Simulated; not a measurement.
# The (001) surface of rutile TiO2 in its 1x1 cell (cut with top plane 2 O + Ti, bottom plane 2 O + Ti), outermost plane spacing 1.48 Å in the ideal cut

These are r2SCAN, at the PBE geometry (plane waves to 500 eV, PAW) values and carry that method's errors.

Model: 27-atom slab, O18Ti9, 11.9 Å thick at the start, 6x6x1 mesh, Fermi-Dirac 0.025 eV, dipole correction, single point; on the structure that PBE left under its start's symmetry; no spin, no spin-orbit, no U.

```yaml
surface energy (mean of both faces): 1.64 J/m^2
ionisation potential (bulk valence edge below the top vacuum level): 5.58 eV
electron affinity (the ionisation potential less the bulk band gap): 3.39 eV
gap_of_the_slab_on_its_k_mesh: 1.99 eV
highest_filled_level_below_the_top_vacuum_level: 6.02 eV
cost: around 4 core-minutes (rough)
```
